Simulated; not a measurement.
```yaml
crystal:
  lattice:
    - [3.18596, 0.00000, 0.00000]
    - [-1.59298, 2.75912, 0.00000]
    - [0.00000, 0.00000, 32.26516]
  atoms:
    - { symbol: Mg, position: [0.33333, 0.66667, 0.99789] }
    - { symbol: O, position: [0.33333, 0.66667, 0.05941] }
    - { symbol: Mg, position: [0.66667, 0.33333, 0.08058] }
    - { symbol: O, position: [0.66667, 0.33333, 0.14206] }
    - { symbol: Mg, position: [0.33333, 0.66667, 0.16322] }
    - { symbol: O, position: [0.33333, 0.66667, 0.22469] }
    - { symbol: Mg, position: [0.66667, 0.33333, 0.24585] }
    - { symbol: O, position: [0.66667, 0.33333, 0.30732] }
    - { symbol: Mg, position: [0.33333, 0.66667, 0.32848] }
    - { symbol: O, position: [0.33333, 0.66667, 0.38996] }
    - { symbol: Mg, position: [0.66667, 0.33333, 0.41119] }
    - { symbol: O, position: [0.66667, 0.33333, 0.47276] }
    - { symbol: Zn, position: [0.33333, 0.66667, 0.49559] }
    - { symbol: O, position: [0.33333, 0.66667, 0.55726] }
    - { symbol: Zn, position: [0.66667, 0.33333, 0.57958] }
    - { symbol: O, position: [0.66667, 0.33333, 0.64134] }
    - { symbol: Zn, position: [0.33333, 0.66667, 0.66368] }
    - { symbol: O, position: [0.33333, 0.66667, 0.72543] }
    - { symbol: Zn, position: [0.66667, 0.33333, 0.74776] }
    - { symbol: O, position: [0.66667, 0.33333, 0.80953] }
    - { symbol: Zn, position: [0.33333, 0.66667, 0.83184] }
    - { symbol: O, position: [0.33333, 0.66667, 0.89359] }
    - { symbol: Zn, position: [0.66667, 0.33333, 0.91604] }
    - { symbol: O, position: [0.66667, 0.33333, 0.97768] }
```

Methods: PBE (plane waves to 420 eV, PAW); HSE06 (plane waves to 420 eV, PAW); HSE06 with spin-orbit coupling (plane waves to 420 eV, PAW). Geometries and values that name no level are of the first. Values not marked SOC have no spin–orbit coupling; PBE gaps are too small against experiment. Its k-point mesh 9×9×1, Fermi–Dirac width 0.01 eV. HSE06 ran on meshes of its own (6×6×1, 9×9×4); its edges and gaps are taken over the mesh and over extra points off it, mostly where PBE has its edges.

Problem. This cell holds two materials in layers. Name them, and give its gap and band alignment.

Solution. A (0001) superlattice of 6 layers of MgO and 6 of ZnO (both in the wurtzite type), in-plane lattice that of GaN strained by -1 %; the cell holds Mg6O12Zn6 (MgO held in this type, which need not be the stable form). Offsets are the edge of ZnO less that of MgO.
* **strain of bulk ZnO held on this lattice, in plane and along the normal**: -2.85 %, then +2.56 %
* **PBE gap of the superlattice over the mesh and listed points off it**: 1.00 eV
* **slope of the mean potential energy in MgO**: +2.6 MV/cm × e
* **slope of the mean potential energy in ZnO**: -2.3 MV/cm × e
* **HSE06 gap of the superlattice over the mesh and listed points off it**: 2.61 eV
* **HSE06+SOC gap of the superlattice over the mesh and listed points off it**: 2.61 eV
* **valence offset, ZnO less MgO (PBE)**: +1.33 eV
* **valence offset, ZnO less MgO (HSE06 edges on the PBE line-up)**: +1.31 eV
* **conduction offset, ZnO less MgO (HSE06 edges on the PBE line-up)**: -1.70 eV
* **alignment (HSE06 edges on the PBE line-up)**: type I (straddling)
